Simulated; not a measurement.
Starting geometry of a relaxation of a model of amorphous In24O39Y2, as a machine-learned potential (CHGNet) left it. It is a model cell: composition and starting density were chosen by hand, and all elements were melted together.

```xyz
65
Lattice="9.7425 0.0000 0.0000 0.0000 9.7425 0.0000 0.0000 0.0000 9.7425" Properties=species:S:1:pos:R:3 pbc="T T T"
In     4.1015     3.4679     3.0018
In     9.7365     4.7731     6.5682
In     6.8401     3.7267     4.9335
In     7.6993     2.0511     8.0388
In     2.3043     5.3309     0.6597
In     1.3716     1.2880     6.2774
In     0.9390     2.5763     9.6137
In     0.6537     4.2269     3.5135
In     7.8454     6.9143     3.6880
In     8.7747     9.7191     0.9358
In     3.2695     4.0732     6.6460
In     7.5253     3.4854     1.4615
In     5.7904     8.7617     8.5995
In     2.2209     0.9880     2.7393
In     2.2987     7.4581     7.3249
In     8.5640     8.3664     6.8804
In     6.6060     5.4151     7.7547
In     8.3928     0.8750     4.1928
In     4.9961     0.8218     6.0542
In     4.9794     7.0273     5.3269
In     5.2880     0.1610     2.4404
In     5.6395     6.5955     1.4669
In     2.7931     8.9083     0.3736
In     4.6937     2.5304     9.6094
O      0.1198     2.3044     7.6550
O      6.0401     8.6361     6.4418
O      1.8041     5.4328     7.3445
O      1.5742     7.1875     9.5344
O      9.5606     5.8652     4.6524
O      8.4142     3.1307     3.5017
O      3.6587     8.8089     8.1737
O      1.3750     3.4791     5.4021
O      3.3288     1.9196     6.7565
O      6.7739     5.8486     5.2593
O      1.5271     5.8870     2.5648
O      2.0847     3.0621     2.4169
O      4.6983     3.8691     4.9230
O      8.5396     2.0537     0.3302
O      4.1742     1.0832     3.9987
O      5.7072     1.2309     8.1867
O      7.8109     3.8836     6.8266
O      3.7201     1.0652     1.0478
O      8.6556     8.5362     4.7943
O      5.0324     8.5199     0.8419
O      7.9845     9.4037     8.6586
O      2.9255     7.4158     5.2559
O      2.5836     8.6935     2.4796
O      7.5243     5.5622     1.9529
O      1.0662     0.6213     0.7483
O      6.6937     6.8408     9.3374
O      2.8755     3.5603     9.1457
O      6.4542     3.7632     9.2055
O      0.7766     0.7462     4.2780
O      0.8581     9.0186     6.8931
O      4.6127     5.7349     7.1174
O      6.9858     1.6292     5.6002
O      9.1131     7.8814     1.9851
O      8.7044     6.3885     7.6913
O      4.2141     5.1144     1.5800
O      0.2338     4.4965     0.4669
O      5.6672     2.5844     1.9288
O      7.3811     0.4227     2.4578
O      5.7892     7.7075     3.3620
Y      1.2321     7.6605     3.8308
Y      9.0513     6.4500     0.2702
```

Method: PBE, scalar-relativistic without spin-orbit coupling (plane waves to 420 eV, PAW). Sampling: the zone centre alone; Fermi-Dirac width 0.02 eV; no spin polarisation. The cell may change its volume and shape.

Neighbours within In-In 3.12 Å, In-O 2.58 Å, In-Y 3.43 Å, O-O 1.58 Å, O-Y 2.82 Å, Y-Y 3.74 Å count as bonded. Two cations that share two anions don't count as bonded, nor two that share one unless they lie closer than In-In 3.04 Å, In-Y 3.34 Å, Y-Y 3.64 Å.

What does the relaxation do?

The energy falls by 6 meV/atom in 12 steps, and the largest force component goes from 0.29 to 0.028 eV/Å. The calculation finished and met its thresholds. The volume changes by -0.1 %, to 923.6 Å³ (the energy change holds a step of up to some meV/atom where a fresh plane-wave basis is taken at the new cell). Stress components of up to 0.0 GPa stay. Mean coordination at one set of cut-offs (metal atoms count anions alone where O, N, F or Cl are present): In 5.29 to 5.21, O 3.56 to 3.49, Y 6.00 to 5.50.

How do the atoms move (Å, apart from the cell's own change and a common shift)?


```tsv
atom	dx	dy	dz
In21	-0.05	-0.18	0.05
Y64	0.05	-0.15	-0.10
O53	-0.05	0.17	-0.01
O26	-0.15	0.02	-0.05
O37	0.04	0.12	-0.05
In16	0.12	0.04	0.03
In5	-0.02	-0.08	-0.10
O32	0.00	0.11	0.06
In2	0.02	0.12	-0.01
O27	0.01	-0.01	0.12
O46	-0.05	-0.11	0.01
O25	-0.01	-0.12	0.01
O35	0.00	-0.08	-0.07
O39	0.01	-0.10	0.02
O62	-0.05	-0.09	0.00
O54	0.09	0.04	0.02
In9	-0.01	0.10	0.02
In3	0.05	0.08	0.00
O60	-0.08	-0.05	-0.02
O58	0.08	0.06	0.02
O63	-0.06	-0.07	-0.02
O59	-0.01	-0.02	-0.09
O42	0.05	-0.05	0.04
O51	-0.03	-0.07	0.03
O41	0.06	0.05	0.01
O34	0.03	0.06	0.03
In18	-0.06	0.03	-0.03
In6	0.01	0.06	-0.03
O61	0.02	0.06	0.03
O56	0.01	0.06	0.02
O55	0.01	-0.05	0.03
O44	-0.02	-0.05	-0.03
In24	0.03	0.00	0.06
In8	-0.03	-0.05	-0.01
O36	0.03	-0.02	0.05
O29	0.00	0.01	-0.06
O43	0.00	0.05	0.03
In22	-0.01	-0.05	-0.03
In19	0.00	0.06	0.00
In12	0.00	0.04	-0.03
In7	-0.03	-0.03	-0.03
O38	-0.04	-0.01	0.02
O33	0.00	0.05	-0.01
O49	0.00	0.00	0.05
O47	0.04	-0.01	0.03
O50	0.01	-0.01	-0.04
In17	0.04	0.01	0.02
O48	-0.01	0.02	0.03
In15	0.01	-0.01	0.03
O57	0.02	0.00	-0.03
O40	-0.01	0.01	0.03
In10	-0.03	0.01	-0.02
In14	0.02	-0.02	0.02
Y65	0.01	0.01	0.03
In23	-0.02	0.03	0.00
O45	-0.01	-0.02	-0.02
O30	-0.01	0.03	-0.01
O52	0.01	-0.02	-0.03
O31	-0.03	0.00	0.00
In20	-0.02	-0.02	0.01
In13	-0.01	0.01	-0.03
In11	-0.01	0.03	0.00
O28	0.02	-0.01	0.01
In1	0.01	0.02	0.00
In4	-0.01	0.01	-0.01
```
